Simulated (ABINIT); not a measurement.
## Short convergence ladders for LiI (Fm-3m, 2 atoms in the cell)

```
CELL_PARAMETERS angstrom
      0.00000     3.02505     3.02505
      3.02505     0.00000     3.02505
      3.02505     3.02505     0.00000
ATOMIC_POSITIONS crystal
  Li 0.00000 0.00000 0.00000
  I  0.50000 0.50000 0.50000
```

Base method: PBE, PAW (JTH v2.0 PBE PAW) (plane waves; ABINIT).

Base settings: pseudos = [Li.GGA_PBE-JTH.xml, I.GGA_PBE-JTH.xml]; ecut = 544 eV; pawecutdg = 1088 eV; pawxcdev = 0; ixc = 11; occopt = 3; tsmear = 0.00183747 Ha; ngkpt = 6 6 6; nshiftk = 1; shiftk = 0 0 0.

The count of work is k-points × plane waves × bands × iterations; it is no time. Core times come from one kind of shared machine, to one figure; runs under 30 s give none.

**The force threshold of a relaxation**

On LiI (I4mm, 2 atoms in the cell): one atom moved by 0.15 angstrom.

In this ladder: ionmov = 22; ntime = 40.

The mesh stays at the base's, so the ladder's end is converged at best in this setting alone.

Only quantities that move along the ladder and can be compared are tabulated.

```csv
tolmxf,free energy less the last step's (meV/atom),largest force left (eV/Å),relaxation steps,core time / last (rough)
0.00389 Ha/bohr,1.78,0.0547,1,0.2
0.00194 Ha/bohr,1.78,0.0547,1,0.2
0.000972 Ha/bohr,1.14,0.0410,4,0.6
0.000583 Ha/bohr,0.04,0.0069,6,0.7
0.000389 Ha/bohr,0.04,0.0069,6,0.6
0.000194 Ha/bohr,0.04,0.0069,6,0.8
9.72e-05 Ha/bohr,0.00,0.0014,7,0.7
3.89e-05 Ha/bohr,0.00,0.0014,7,0.8
1.94e-05 Ha/bohr,0.00,0.0000,8,1
```

Coarsest tolmxf that holds the free energy within 0.05 meV/atom of the last step, with all finer ones: 0.000583 Ha/bohr; the step before is off by 1.1 meV/atom.

Coarsest tolmxf that holds the largest force left within 0.01 eV/Å of the last step, with all finer ones: 0.000583 Ha/bohr; the step before is off by 0.041 eV/Å.

Two neighbours can agree and both be off: 0.00389 Ha/bohr and 0.00194 Ha/bohr differ by 0.00 meV/atom in the free energy, yet lie about 1.8 meV/atom from the last step.

**The size of the supercell around a displaced atom**

On LiI (Fm-3m, 4 atoms in the cell), and larger cells.

Steps: 2 x 1 x 1 supercell, one Li atom moved by 0.02 angstrom along z; 2 x 2 x 1 supercell, one Li atom moved by 0.02 angstrom along z; and so on, with the mesh thinned in proportion.

Only quantities that move along the ladder and can be compared are tabulated.

| atoms | largest change of a force by the displacement (eV/Å) | count of work / last | core time / last (rough) |
|---|---|---|---|
| 4 | 0.0164 | 0.42 | 0.3 |
| 8 | 0.0150 | 0.79 | 0.9 |
| 16 | 0.0149 | 1.0 | 1 |

Smallest size that holds the largest change of a force by the displacement within 0.001 eV/Å of the last step, with all finer ones: 8; the step before is off by 0.0015 eV/Å.

On the base run: the starting cell has typed, rounded lattice constants, without a prior relaxation at this level. Its lattice was rescaled by up to half a per cent.
